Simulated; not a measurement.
Consider a 32-atom cell of (Al,Ga)N started in the wurtzite structure, site fractions Al 0.250, Ga 0.750, short-range order +0.06 in the first shell of the mixed sites (0 is random, a negative value favours unlike neighbours), space group P1 at the end. Its start:

```
CELL_PARAMETERS angstrom
      6.38981    -0.00009    -0.00020
     -3.19498     5.53378     0.00010
     -0.00033     0.00000    10.34304
ATOMIC_POSITIONS crystal
  Ga 0.16636 0.33368 0.00170
  Al 0.16682 0.33463 0.49792
  Ga 0.16693 0.83308 0.00274
  Ga 0.16606 0.83173 0.49683
  Ga 0.66718 0.33345 0.00156
  Ga 0.66793 0.33442 0.49767
  Ga 0.66617 0.83339 0.00297
  Al 0.66583 0.83216 0.49663
  Ga 0.33304 0.16656 0.25087
  Ga 0.33227 0.16732 0.74842
  Al 0.33366 0.66665 0.25164
  Ga 0.33455 0.66637 0.74745
  Ga 0.83315 0.16571 0.25178
  Ga 0.83382 0.16532 0.74692
  Al 0.83368 0.66728 0.25063
  Ga 0.83232 0.66808 0.74881
  N  0.17017 0.34122 0.19106
  N  0.16699 0.33399 0.68228
  N  0.16352 0.82565 0.19316
  N  0.16629 0.83291 0.68702
  N  0.67086 0.34066 0.19121
  N  0.66685 0.33382 0.68781
  N  0.66232 0.82576 0.19302
  N  0.66644 0.83270 0.68105
  N  0.32974 0.17041 0.44006
  N  0.33304 0.16665 0.93916
  N  0.33694 0.66271 0.43634
  N  0.33368 0.66694 0.93799
  N  0.83703 0.16280 0.44158
  N  0.83323 0.16598 0.93787
  N  0.82972 0.67043 0.43474
  N  0.83342 0.66753 0.93912
```

The mixing enthalpy is taken against the end members in the wurtzite type, relaxed in the same cell and mesh.

These are PBE (plane waves to 420 eV, PAW) values and carry that method's errors. Spin–orbit coupling is left out; PBE gaps are too small against experiment. Its k-point mesh 4×4×2, Fermi–Dirac width 0.01 eV.

```csv
end member,weight,volume per atom (Å³),PBE gap (eV)
AlN,0.250,10.65,4.03
GaN,0.750,11.76,1.71
```

Predict the alloy's volume, bond lengths, mixing enthalpy and gap.


- volume per atom: 11.47 Å³
- Ga–N bonds: 1.966 Å on average, from 1.953 to 1.988 (48)
- Al–N bonds: 1.917 Å on average, from 1.906 to 1.926 (16)
- mixing enthalpy per site of the mixed sublattice: 9 meV
- departure of the mean lattice parameter from Vegard's line: under 0.15 %, inside the noise of the relaxations
- PBE gap over the mesh and listed points off it: 2.19 eV
- gap bowing from this cell (PBE): 0.5 eV
